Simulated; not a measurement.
A structure of (AlN)6/(GaN)6 wurtzite (0001) superlattice on SiC off equilibrium:

```yaml
crystal:
  lattice:
    - [3.09191, 0.00000, 0.00000]
    - [-1.54595, 2.67767, 0.00000]
    - [0.00000, 0.00000, 31.38580]
  atoms:
    - { symbol: Al, position: [0.33333, 0.66667, 0.00000] }
    - { symbol: N, position: [0.33333, 0.66667, 0.06073] }
    - { symbol: Al, position: [0.66667, 0.33333, 0.08076] }
    - { symbol: N, position: [0.66667, 0.33333, 0.14149] }
    - { symbol: Al, position: [0.33333, 0.66667, 0.16151] }
    - { symbol: N, position: [0.33333, 0.66667, 0.22224] }
    - { symbol: Al, position: [0.66667, 0.33333, 0.24227] }
    - { symbol: N, position: [0.66667, 0.33333, 0.30300] }
    - { symbol: Al, position: [0.33333, 0.66667, 0.32303] }
    - { symbol: N, position: [0.33333, 0.66667, 0.38376] }
    - { symbol: Al, position: [0.66667, 0.33333, 0.40378] }
    - { symbol: N, position: [0.66667, 0.33333, 0.46451] }
    - { symbol: Ga, position: [0.33333, 0.66667, 0.48582] }
    - { symbol: N, position: [0.33333, 0.66667, 0.55042] }
    - { symbol: Ga, position: [0.66667, 0.33333, 0.57173] }
    - { symbol: N, position: [0.66667, 0.33333, 0.63633] }
    - { symbol: Ga, position: [0.33333, 0.66667, 0.65764] }
    - { symbol: N, position: [0.33333, 0.66667, 0.72224] }
    - { symbol: Ga, position: [0.66667, 0.33333, 0.74355] }
    - { symbol: N, position: [0.66667, 0.33333, 0.80815] }
    - { symbol: Ga, position: [0.33333, 0.66667, 0.82946] }
    - { symbol: N, position: [0.33333, 0.66667, 0.89406] }
    - { symbol: Ga, position: [0.66667, 0.33333, 0.91537] }
    - { symbol: N, position: [0.66667, 0.33333, 0.97997] }
```

Method: PBE (plane waves to 420 eV, PAW). No spin–orbit coupling. Its k-point mesh 9×9×1, Fermi–Dirac width 0.01 eV.

Question: What forces act on the atoms (eV/Å, in the order given), and what is the pressure?

Answer: 
```
atom     Fx     Fy      Fz
----  -----  -----  ------
Al1   0.000  0.000  -0.471
N2    0.000  0.000   0.258
Al3   0.000  0.000  -0.244
N4    0.000  0.000   0.242
Al5   0.000  0.000  -0.241
N6    0.000  0.000   0.241
Al7   0.000  0.000  -0.241
N8    0.000  0.000   0.240
Al9   0.000  0.000  -0.239
N10   0.000  0.000   0.256
Al11  0.000  0.000  -0.303
N12   0.000  0.000  -0.355
Ga13  0.000  0.000   0.977
N14   0.000  0.000  -0.746
Ga15  0.000  0.000   0.736
N16   0.000  0.000  -0.734
Ga17  0.000  0.000   0.732
N18   0.000  0.000  -0.731
Ga19  0.000  0.000   0.732
N20   0.000  0.000  -0.731
Ga21  0.000  0.000   0.729
N22   0.000  0.000  -0.755
Ga23  0.000  0.000   0.740
N24   0.000  0.000  -0.092
```

Pressure: 7.36 GPa.
